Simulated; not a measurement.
# ZnInGaO4 (space group R3m, No. 160)

ZnInGaO₄ is taken in the trigonal space group R3m, hexagonal axes (No. 160), Pearson symbol hR7. This is an ordered model with Ga and Zn in separate layers; in the real crystal (R-3m) they share one site at random. Conventional cell: a = b = 3.356 Å, c = 26.114 Å, α = β = 90.00°, γ = 120.00°. In on 3a is coordinated by 6 O at 2.215–2.220 Å (octahedral). Ga on 3a is coordinated by 5 O at 1.938–1.997 Å (trigonal bipyramidal). Zn on 3a sees 4 O at 1.997–2.021 Å (tetrahedral). O1 on 3a has 1 Ga at 1.997 Å and 3 Zn at 2.021 Å (tetrahedral). O2 on 3a is surrounded by 3 Ga at 1.938 Å (trigonal planar). O3 on 3a has 1 Ga at 1.980 Å and 3 In at 2.220 Å (tetrahedral). O4 on 3a is surrounded by 1 Zn at 1.997 Å and 3 In at 2.215 Å (tetrahedral). (Neighbours: up to the widest gap in distance over summed covalent radii, below 1.35, at either atom; cation-cation and far metal-metal contacts left out.)
(The calculation used a cell of 7 atoms; values per cell refer to that cell.)

Level of theory: PBE/PAW, spin-orbit coupling left out, earlier PAW set. k-mesh 11×11×11 (Γ-centred); smearing 0.05 eV (Fermi–Dirac).

The volume per atom comes out as 12.13 Å³ and the density is 6.14 g/cm³. The band gap comes out as 1.11 eV, direct at Γ. The electron mass (principal values) comes out as 0.17, 0.19, 0.19 mₑ and the lowest conduction-band minima above the VBM is Γ 1.11 eV. The total energy comes out as -2138.740 eV/atom (σ→0; compares only within this code and set-up).

Effective masses come from finite differences of ±0.01 Å⁻¹. Whether these cells are dynamically stable was not tested.
